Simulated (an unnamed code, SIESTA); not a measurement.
One structure in several programs: GaCuSe₂ (I-42d, 8 atoms in the cell)

Self-consistent single point.

```
GaCuSe2
1.0
   -2.84339     2.84339     5.63850
    2.84339    -2.84339     5.63850
    2.84339     2.84339    -5.63850
Ga Cu Se
2 2 4
Direct
  0.25000   0.75000   0.50000
  0.50000   0.50000   0.00000
  0.75000   0.25000   0.50000
  0.00000   0.00000   0.00000
  0.12122   0.12500   0.49622
  0.87500   0.37122   0.99622
  0.62878   0.62500   0.50378
  0.37500   0.87878   0.00378
```

Shared settings, as the unnamed code writes them: kpoints.mp_grid.grid = 3 3 3; magnetization.spin_orbit = true; scf.occupations.method = fermi_dirac; scf.occupations.width = 0.05 eV. Potentials and cutoffs stand in the table.

```json
[
 {"code": "unnamed code", "model": "PBE with spin-orbit coupling, PAW files", "pressure (GPa)": "-0.21", "largest force (eV/Å)": "0.110", "cutoff": "420 eV"},
 {"code": "SIESTA", "model": "GGA PBE with spin-orbit coupling, numerical atomic orbitals TZP, PseudoDojo PBE fully relativistic norm-conserving potentials (rewritten from UPF to PSML)", "pressure (GPa)": "–", "largest force (eV/Å)": "0.149", "cutoff": "grid 350 Ry"}
]
```

A dash marks a value that a program does not give, or that is left out as unsure.

No clean gap comes from the unnamed code and SIESTA: levels at the Fermi energy touch, overlap or are partly filled at this smearing.

The spread over the programs that give each value: largest force within 0.039 eV/Å.

SIESTA uses small atom-centred bases, whose incompleteness enters pressures, forces and empty levels differently from a plane-wave cutoff.

The shared mesh is coarse (it stands for a supercell whose shortest vector is 17 Å), so the values are not converged in it.

The starting cell comes from a database of computed structures (which also holds hypothetical and non-ambient phases and stackings), without a prior relaxation at this level. Its lattice was rescaled by a random factor within 2.5 % of one.

Keys are those of the unnamed code.
